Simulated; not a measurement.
Unnamed-code run on MoSeS (Amm2, 6 atoms in the cell): self-consistent single point.

Level of theory: PBEsol+U, PAW files made with PBE (plane waves; the unnamed code).

```
MoSeS
1.0
   19.39874     0.00000     0.00000
    0.00000     1.62448     2.81398
    0.00000    -1.62448     2.81398
Mo Se S
2 2 2
Direct
  0.00000   0.55593   0.55593
  0.50000   0.33295   0.33295
  0.58657   0.66625   0.66625
  0.41343   0.66625   0.66625
  0.07890   0.22260   0.22260
  0.92110   0.22260   0.22260
```

Reference input (self-consistent single point, DFT, PBEsol, plane waves, PAW files made with PBE): kpoints.mp_grid.grid = 1 7 7; hamiltonian.xc = pbesol; hamiltonian.pseudopotentials = {kind: paw} (the program's default PAW files); scf.occupations.method = fixed. This run's input differs from it in these lines:

Unnamed-code input:
```diff
@@ -21,2 +21,6 @@
     kind: paw
+  hubbard:
+    sites:
+      - { species: Mo, l: d, u_eff: 8.0 }
+    projectors: ortho-atomic
 scf:
```

The program printed (abridged):

```
SCF iter   1: F=—  HF=-22400.756712 eV  |F-HF|=—  |Δ(HF+E_count)|=         —  Δρ=6.44e-2  dr2=1.11e1  ethr=3.10e-3  ⟨swp⟩=5.1  Hψ=2627  notcnv=0  defer=58
all-band conjugate gradients solve this SCF's bands
preconditioner: auto → Resta (q_TF=auto, 2.348 Å⁻¹)
SCF iter   2: F=—  HF=-22398.524810 eV  |F-HF|=—  |Δ(HF+E_count)|=    2.23e0  Δρ=2.30e-2  dr2=2.51e0  ethr=3.10e-3  ⟨swp⟩=3.9  Hψ=1632  notcnv=0  defer=70
   [... lines left out ...]
SCF iter  13: F=—  HF=-22398.488415 eV  |F-HF|=—  |Δ(HF+E_count)|=   2.01e-4  Δρ=6.16e-5  dr2=1.06e-5  ethr=7.72e-8  ⟨swp⟩=3.0  Hψ=1568  notcnv=0  defer=72
SCF iter  14: F=—  HF=-22398.488427 eV  |F-HF|=—  |Δ(HF+E_count)|=   1.21e-5  Δρ=1.30e-5  dr2=3.26e-7  ethr=1.48e-8  ⟨swp⟩=2.2  Hψ=1286  notcnv=0  defer=72
SCF iter  15: F=—  HF=-22398.488428 eV  |F-HF|=—  |Δ(HF+E_count)|=   5.22e-7  Δρ=6.31e-6  dr2=1.17e-7  ethr=1.39e-10  ⟨swp⟩=14.8  Hψ=4275  notcnv=0
SCF iter  16: F=-22398.488428 eV  HF=-22398.488428 eV  |F-HF|=2.48e-8  |Δ(HF+E_count)|=   4.14e-8  Δρ=3.10e-6  dr2=3.78e-8  ethr=1.39e-10  ⟨swp⟩=5.0  Hψ=2660  notcnv=0
SCF 1 converged in 16 iterations: F = -22398.488428 eV  dr2 = 3.78e-8
Free energy (F): -22398.488428 eV
Internal energy: -22398.488428 eV  (E = F + TS)
E sigma→0 (E₀):  -22398.488428 eV
Fermi energy:    4.978700 eV
--- Forces (eV/Å), atoms counted from 1 ---
  atom   1  Mo     0.00000000     0.00000000    -0.00026142
  atom   2  Mo     0.00000000     0.00000000    -0.00224712
  atom   3  Se    -0.31248272     0.00000000     0.00112688
  atom   4  Se     0.31248272     0.00000000     0.00112688
  atom   5  S     -0.22019203     0.00000000     0.00012677
  atom   6  S      0.22019203     0.00000000     0.00012677
--- Stress (GPa, compression-positive) ---
       -1.567694       0.000000       0.000000
        0.000000       0.190320       0.000000
        0.000000       0.000000       0.183080
  P = ⅓ Tr σ = -0.3981 GPa (-3.981 kbar)
  The stress holds the Pulay correction. Without it, at fixed plane waves, as pw.x and ABINIT print it: P = -0.4145 GPa
Occupation matrices written to occupation_matrices
```

The run converged in 16 iterations. Against the reference run the pressure goes from -2.03 to -0.40 GPa, the largest force goes from 0.160 to 0.312 eV/Å and the gap on the mesh goes from 1.101 to 0.322 eV.

The cell is a hypothetical stack of alternating MoS₂ and MoSe₂ layers (not a mixed S–Mo–Se layer), spaced much more widely than in the real layered crystals, so its pressure is not that of a compact bulk crystal. It comes from a database of computed structures, without a prior relaxation at this level. The 7 × 7 in-plane mesh misses the K point, so both gaps are upper bounds. Spin polarisation is off. The U value is a test value, and with U on an open shell several self-consistent states can exist. The unnamed code's pressure includes its estimate of the finite-basis (Pulay) stress.
